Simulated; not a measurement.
Base system: LiBr in the rock salt structure (space group Fm-3m, No. 225).

```
LiBr
1.0
    0.00000     2.70567     2.70567
    2.70567     0.00000     2.70567
    2.70567     2.70567     0.00000
Br Li
1 1
Direct
  0.00000   0.00000   0.00000
  0.50000   0.50000   0.50000
```

Cartesian axes are those of the cell as printed.

The values are results of PBEsol (plane waves to 420 eV, PAW, no spin-orbit coupling), not measurements.

Base values:

```
Quantity               Value
-------------------  -------
Band gap             4.98 eV
Smallest direct gap  4.99 eV
```

Modification: a free-standing slab of 1 layer (2 atoms, 2 a layer) is cut normal to the z axis, with 15 Å of vacuum and the in-plane cell held at bulk; forces were under the threshold from the start, so the atoms kept their bulk positions.

Question: Estimate the effect on the gap character, band gap and smallest direct gap.

Answer: The gap character amounts to indirect, X → Γ; the band gap decreases by 0.39 eV to 4.59 eV; the smallest direct gap is nearly the same (4.99 eV against 4.98 eV).

No phonon test of stability was made. Labels are those of the standard path for the cell's own space group.

The program is a quantum-chemistry and plane-wave code.
